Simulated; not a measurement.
Pressure series in BeO

The parent structure is BeO in the wurtzite structure (space group P6_3mc, No. 186; a = 2.712 Å, c = 4.404 Å).

Cell and atoms are relaxed at each pressure.

Levels (PAW, earlier PAW set): PBE (420 eV, no SOC); r2SCAN (500 eV, scalar-relativistic without spin-orbit coupling).

The base cell above is that of PBE; each level relaxes its own structures.

| case | shift of the gap caused by the change, PBE | shift of the gap caused by the change, r2SCAN |
|---|---|---|
| pressure −2 GPa | -0.10 eV | ___ |
| pressure −1 GPa | -0.05 eV | -0.05 eV |
| pressure 0.3 GPa | +0.01 eV | ___ |
| pressure 0.7 GPa | +0.03 eV | ___ |
| pressure 1.5 GPa | +0.07 eV | +0.07 eV |
| pressure 3 GPa | +0.14 eV | +0.14 eV |
| pressure 5 GPa | +0.24 eV | +0.24 eV |
| pressure 7.5 GPa | +0.35 eV | +0.35 eV |
| pressure 10 GPa | +0.46 eV | ___ |

Problem. What belongs in the blanks?

Solution. 
- pressure −2 GPa, shift of the gap caused by the change, r2SCAN: -0.10 eV
- pressure 0.3 GPa, shift of the gap caused by the change, r2SCAN: +0.01 eV
- pressure 0.7 GPa, shift of the gap caused by the change, r2SCAN: +0.03 eV
- pressure 10 GPa, shift of the gap caused by the change, r2SCAN: +0.46 eV

The two levels give the same shifts to the 0.01 eV shown. They put the cases in the same order.

Load acts through the strain it causes; cell and atoms are relaxed under it. Whether these cells are dynamically stable was not tested. Competing high-pressure phases were not computed.
